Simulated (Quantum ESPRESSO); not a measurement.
Troubleshooting Quantum ESPRESSO: a failed run on a (001) slab of Sc (cut from a parent of space group no. 194; 4 atoms in the cell). The aim is a zone-centre phonon calculation with DFT, PBE, plane waves, SSSP 1.1.2 efficiency (PBE) pseudopotentials.

The self-consistent step had converged with these keywords: prefix = pwscf; ecutwfc = 60 Ry; occupations = smearing; smearing = mp; degauss = 0.0073499 Ry; potentials = {Sc: Sc_ONCV_PBE-1.0.oncvpsp.upf}; K_POINTS = automatic 8 8 1 0 0 0; conv_thr = 1e-10 Ry; mixing_beta = 0.3. The next shown step is ph.x.

Input:

```fortran
phonons at the zone centre
&INPUTPH
  prefix = 'pwscf',
  outdir = './out',
  tr2_ph = 1.0d-14,
  fildyn = 'dyn.G',
  epsil = .true.,
/
0.0 0.0 0.0
```

Log, with long lists cut:

```
     Reading xml data from directory:

     ./out/pwscf.save/

     G-vector sticks info
     --------------------
     sticks:   dense  smooth     PW     G-vecs:    dense   smooth      PW
     Sum         649     649    187                79975    79975   12575

     Reading collected, re-writing distributed wavefunctions in ./out/

 %%%%%%%%%%%%%%%%%%%%%%%%%%%%%%%%%%%%%%%%%%%%%%%%%%%%%%%%%%%%%%%%%%%%%%%%%%%%%%
     Error in routine phq_readin (1):
     no elec. field with metals
 %%%%%%%%%%%%%%%%%%%%%%%%%%%%%%%%%%%%%%%%%%%%%%%%%%%%%%%%%%%%%%%%%%%%%%%%%%%%%%

     stopping ...
```

### Question
Read the log: what does the program object to, and what is the fix?

### Answer
The fault is the dielectric response asked with smeared occupations. The response to a homogeneous field is defined for insulators with fixed occupations. To fix it, drop the request, or use fixed occupations in an insulator. The program stopped in the step ph.x before computing anything there.

On the sound input: the starting cell was generated: these elements placed on a structure prototype, without a prior relaxation; it need not be a known phase or ordering of this composition. The slab is cut from that crystal, and its faces are unrelaxed. Its atoms were displaced at random.
